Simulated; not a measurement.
By PBEsol, the system below comes out a metal.

**Open channels of Cr (Im-3m, bcc (W type), 2 atoms a cell, 13.1 Å³ an atom, -22 GPa at this level) against energy**

Calculation: PBEsol (plane waves, PAW).

Direction: normal of (001); mesh across the current 32×32; rigid bands, no spin-orbit coupling. The antiferromagnetic (compensated) order is imposed.

| E − E_F (eV) | G/A (10¹⁵ S/m²) |
|---|---|
| -1.4 | (withheld) |
| -1.2 | 2.4 |
| -1.0 | 2.2 |
| -0.8 | (withheld) |
| -0.6 | 1.1 |
| -0.4 | 0.90 |
| -0.2 | 0.48 |
| 0.0 | 0.42 |
| 0.2 | (withheld) |
| 0.4 | 0.48 |
| 0.6 | (withheld) |
| 0.8 | 1.6 |
| 1.0 | 2.0 |
| 1.2 | 2.0 |
| 1.4 | 1.8 |

Task: Fill in the missing entries.

Result: 
- -1.4, G/A (10¹⁵ S/m²): 2.1
- -0.8, G/A (10¹⁵ S/m²): 1.3
- 0.2, G/A (10¹⁵ S/m²): 0.43
- 0.6, G/A (10¹⁵ S/m²): 0.67
